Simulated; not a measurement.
The reference is EuO in the rock salt structure (space group Fm-3m, No. 225; a = 4.965 Å; ferromagnetic; relaxed with 0.1 eV smearing). Axes: x, y, z lie along the cube axes.

Computed with PBEsol, without spin-orbit coupling.

Now apply this change: every lattice vector is stretched by 1.01 %; the atoms relax in the strained cell.

Predict the stress tensor and what it implies for the stiffness.

Stress of the strained cell less that of the base (GPa, compression positive):
```
   -3.2     0.0     0.0
    0.0    -3.2     0.0
    0.0     0.0    -3.2
```

Then B = −ΔP/(ΔV/V₀) with ΔV/V₀ = 0.0306 gives secant stiffness values (nonlinear terms included at this strain): B ≈ 103 GPa.

As a check, the harmonic strain energy −½ V₀ Δσ:ε is 4.6 meV/atom; the computed energy rise is 4.7 meV/atom.

The magnetic state is the one reached from the starting moments; the real material's order can differ, and small cells can't hold many antiferromagnetic ones. The state of the 4f shell was not checked for lower solutions. No phonon test of stability was made. No Hubbard U is applied, and correlation can decide whether such a compound is a metal.
